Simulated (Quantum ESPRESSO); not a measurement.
A relaxation of the atoms of zinc-blende HgS (2 atoms in the cell; one atom starts off its site, which lowers the symmetry from F-43m to R3m) with Quantum ESPRESSO.

Method: PBE, PseudoDojo standard norm-conserving (PBE) pseudopotentials (plane waves; Quantum ESPRESSO 7.5).

Input as run:

```fortran
&CONTROL
    calculation = 'relax'
    prefix = 'HgS'
    outdir = './tmp/'
    pseudo_dir = './'
    verbosity = 'high'
    forc_conv_thr = 7.8e-03
/
&SYSTEM
    ibrav = 0
    nat = 2
    ntyp = 2
    ecutwfc = 70
    occupations = 'smearing'
    smearing = 'fd'
    degauss = 0.0036749
/
&ELECTRONS
    conv_thr = 1.0d-10
    mixing_beta = 0.7
/
&IONS
/
ATOMIC_SPECIES
Hg   200.5920  Hg.upf
S     32.0600  S.upf
ATOMIC_POSITIONS {crystal}
Hg    0.0148780000    0.0148780000    0.0148780000
S     0.2500000000    0.2500000000    0.2500000000
K_POINTS {automatic}
7 7 7  0 0 0
CELL_PARAMETERS {angstrom}
   0.0000000000     2.9103750000     2.9103750000
   2.9103750000     0.0000000000     2.9103750000
   2.9103750000     2.9103750000     0.0000000000
```

Output, abridged:

```
     Self-consistent Calculation

     iteration #  1     ecut=    70.00 Ry     beta= 0.70

---- Real-time Memory Report at c_bands before calling an iterative solver
            93 MiB given to the printing process from OS
            61 MiB allocation reported by mallinfo(arena+hblkhd)
------------------

     Threshold (ethr) on eigenvalues was too large:
     Diagonalizing with lowered threshold

---- Real-time Memory Report at c_bands before calling an iterative solver
            97 MiB given to the printing process from OS
            63 MiB allocation reported by mallinfo(arena+hblkhd)
------------------

   [... lines left out ...]

---- Real-time Memory Report at c_bands before calling an iterative solver
           110 MiB given to the printing process from OS
            72 MiB allocation reported by mallinfo(arena+hblkhd)
------------------

     total energy              =    -355.25962609 Ry
     estimated scf accuracy    <          1.6E-09 Ry

     iteration #  9     ecut=    70.00 Ry     beta= 0.70

---- Real-time Memory Report at c_bands before calling an iterative solver
           110 MiB given to the printing process from OS
            73 MiB allocation reported by mallinfo(arena+hblkhd)
------------------
     End of self-consistent calculation

     the Fermi energy is     8.6896 ev

!    total energy              =    -355.25962609 Ry
     estimated scf accuracy    <          3.9E-11 Ry
     smearing contrib. (-TS)   =      -0.00003736 Ry
     internal energy E=F+TS    =    -355.25958873 Ry

     convergence has been achieved in   9 iterations

     Forces acting on atoms (cartesian axes, Ry/au):

     atom    1 type  1   force =    -0.01903389   -0.01903389   -0.01903389
     atom    2 type  2   force =     0.01903389    0.01903389    0.01903389

     Total force =     0.046623     Total SCF correction =     0.000031

     BFGS Geometry Optimization
     Energy error            =      2.2E-03 Ry
     Gradient error          =      1.9E-02 Ry/Bohr

     number of scf cycles    =   1
     number of bfgs steps    =   0

   [... lines left out ...]
     the Fermi energy is     8.6516 ev
!    total energy              =    -355.26365275 Ry
     Total force =     0.000839     Total SCF correction =     0.000002
     bfgs converged in   5 scf cycles and   4 bfgs steps
   [... lines left out ...]
     (criteria: energy <  1.0E-04 Ry, force <  7.8E-03 Ry/Bohr)

     End of BFGS Geometry Optimization

     Final energy             =    -355.2636527494 Ry

     File ./tmp/HgS.bfgs deleted, as requested
Begin final coordinates

ATOMIC_POSITIONS (crystal)
Hg               0.0076472756        0.0076472756        0.0076472756
S                0.2572307244        0.2572307244        0.2572307244
End final coordinates

   JOB DONE.
```

The run converged. 

Summary of the result:
- Free energy E − TS: -4833.6082 eV
- Fermi level (on the code's own zero): 8.65 eV
- Largest force (vector length): 0.015 eV/Å
- Relaxation steps: 4

The starting cell has typed, rounded lattice constants, without a prior relaxation at this level. Its lattice was rescaled by up to half a per cent. For this run, on top of that: one atom moved by 0.15 angstrom. The relaxation keeps the symmetry of its start, so its end need not be a minimum. The run gives no clean gap (levels at the Fermi energy touch, overlap or are partly filled at this smearing), which alone does not show that the compound is a metal.

Cost on one core of a shared machine: roughly 2 min.
